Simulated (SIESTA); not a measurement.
SIESTA is run on a (110) slab of InP (cut from a parent of space group no. 216; 16 atoms in the cell), and the run fails. The aim is a self-consistent single point with DFT, GGA PBE, numerical atomic orbitals DZP, PseudoDojo PBE standard norm-conserving potentials (rewritten from UPF to PSML).

Cell that was meant: a = 5.7794 Å, b = 8.1733 Å, c = 16.2621 Å, α = 90.00°, β = 90.00°, γ = 90.00°.

Part of the input:

```
OccupationFunction           FD
ElectronicTemperature        100.0 meV

MaxSCFIterations             3
SCF.MustConverge             false
SCF.Mixer.Method             Broyden
SCF.Mixer.Weight             0.2
SCF.Mixer.History            6
```

Log, with long lists cut:

```
        iscf     Eharris(eV)        E_KS(eV)     FreeEng(eV)     dDmax    Ef(eV) dHmax(eV)
   scf:    1   -15932.591997   -15958.210294   -15958.212394  1.714005 -4.772685  4.260529
   scf:    2   -15968.090739   -15963.769449   -15963.778810  0.090166 -4.515008  2.437863
   scf:    3   -15966.548321   -15965.522736   -15965.548914  0.083327 -4.364722  1.152378
SCF_NOT_CONV: SCF did not converge  in maximum number of steps.
SCF_NOT_CONV: SCF did not converge  in maximum number of steps.
Geom step, scf iteration, dDmax, dHmax:    0     3      0.083327     0.084698
Geom step, scf iteration, dDmax, dHmax:    0     3      0.083327     0.084698

Using DM_out to compute the final energy and forces

   [... lines left out ...]
siesta: FreeEng =    -15965.548914
   [... lines left out ...]
siesta:     15   -0.127931   -0.001014    1.204311
siesta:     16    0.349500    0.001227    0.388194
siesta: ----------------------------------------
siesta:    Tot    0.000231    0.000032    0.000024

siesta: Stress tensor (static) (eV/Ang**3):
siesta:    -0.004978   -0.000000   -0.000000
siesta:    -0.000000   -0.013042    0.000002
siesta:    -0.000000    0.000002   -0.008092

siesta: Cell volume =        768.163483 Ang**3

siesta: Pressure (static):
siesta:                Solid            Molecule  Units
siesta:           0.00009480          0.00005961  Ry/Bohr**3
siesta:           0.00870386          0.00547350  eV/Ang**3
siesta:          13.94511782          8.76950900  kBar

siesta: Electric dipole (a.u.)  =   -0.000000   -0.000000   -0.000007
siesta: Electric dipole (Debye) =   -0.000000   -0.000000   -0.000017
```

What is wrong, and how is it fixed?

The fault is an iteration limit that is too low, with the stop on failure switched off. The program then goes on with a density that is not self-consistent. To fix it, raise the limit and let the run stop on failure. The run ended unconverged after 3 iterations.

The sound input it was made from differs as follows (other fixes are possible):
```diff
-MaxSCFIterations             3
-SCF.MustConverge             false
+MaxSCFIterations             150
```

With that input, the run converged in 15 iterations: free energy E − TS -15965.7075 eV; top of the valence band (on the code's own zero) -4.76 eV; gap on the k-point mesh 0.69 eV; pressure averaged over the cell with its vacuum 1.92 GPa; largest force (vector length) 1.313 eV/Å (DFT, GGA PBE, numerical atomic orbitals DZP, PseudoDojo PBE standard norm-conserving potentials (rewritten from UPF to PSML)).

On the sound input: the starting cell comes from a database of computed structures (which also holds hypothetical and non-ambient phases and stackings), without a prior relaxation at this level. The slab is cut from that crystal, and its faces are unrelaxed. Its lattice was rescaled in the plane by a random factor within 2.5 % of one. Spin polarisation is off, though cut faces can carry moments; a gap of a slab can lie between surface states. Values carry the incompleteness of an atom-centred basis. Forces in this geometry exceed 1 eV/Å.
